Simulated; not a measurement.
KTaO3 (Pm-3m), PBE, rigid bands: Condition of this run: functional PBE, cell relaxed with it. band gap 2.16 eV, N_c = 6.17e19 cm⁻³ and N_v = 5.76e20 cm⁻³ at 300 K, conductivity masses of 0.448 mₑ (electrons) and 2.11 mₑ (holes). Take k_BT = 0.02585 eV.

Question: What built-in voltage has an abrupt junction with N_A = 1e16 and N_D = 1e18 cm⁻³, all dopants ionised?

Answer: V_bi = E_g/e − (k_BT/e) ln(N_c N_v/(N_A N_D)) = 2.16 − 0.02585 × 15.08 = 1.77 V. It follows the computed gap one for one.

Question: Find the intrinsic carrier density and the intrinsic Fermi level.

Answer: n_i = √(N_c N_v) exp(−E_g/2k_BT) = 1.89e20 × exp(−41.78) = 1.4e2 cm⁻³. The level lies (k_BT/2) ln(N_v/N_c) = 29 meV from mid-gap (positive towards the conduction band). Each 0.1 eV added to the gap lowers n_i by a factor of 6.9.

Question: A film of it is 8 nm thick. Estimate the confinement energies in an infinite well.

Answer: ħ²π²/(2m t²) = 0.376 eV·nm²/(m/mₑ × t²) gives 13.1 meV for electrons and 2.78 meV for holes, so the gap would widen to about 2.18 eV. Finite barriers and nonparabolic bands lower this, and with several valleys or bands the heaviest mass along the normal sets the lowest level, not this average.

Rigid, parabolic bands with the computed gap; masses take one relaxation time for all states. Spin-orbit coupling is left out; with 5d elements it also splits d-like band edges.
